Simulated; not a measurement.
```yaml
crystal:
  lattice:
    - [2.48849, 0.00000, 0.00000]
    - [-1.24424, 2.15509, 0.00000]
    - [0.00000, 0.00000, 16.29730]
  atoms:
    - { symbol: Ni, position: [0.00000, 0.00000, 0.00000], spin: 0.7 }
    - { symbol: Ni, position: [0.66667, 0.33333, 0.12513], spin: 0.7 }
    - { symbol: Ni, position: [0.33333, 0.66667, 0.24968], spin: 0.7 }
    - { symbol: Ni, position: [0.00000, 0.00000, 0.37463], spin: 0.7 }
    - { symbol: Ni, position: [0.33333, 0.66667, 0.50000], spin: 0.7 }
    - { symbol: Ni, position: [0.00000, 0.00000, 0.62537], spin: 0.7 }
    - { symbol: Ni, position: [0.33333, 0.66667, 0.75032], spin: 0.7 }
    - { symbol: Ni, position: [0.66667, 0.33333, 0.87487], spin: 0.7 }
```

The numbers are results of PBE (plane waves to 420 eV, PAW), not measurements. Scalar-relativistic, without spin–orbit coupling. Its k-point mesh 27×27×6, Fermi–Dirac width 0.1 eV.

### Question
Which polytype is this, and how does it compare with the cubic form?

### Answer
Ni 8H (hcchhhcc), stacking ACBABABC, hexagonality 50 %, space group P-6m2 (a stacking that need not occur in nature; started ferromagnetic); +12 meV/atom against 3C, layer spacing over a = 0.8186 (ideal 0.8165).
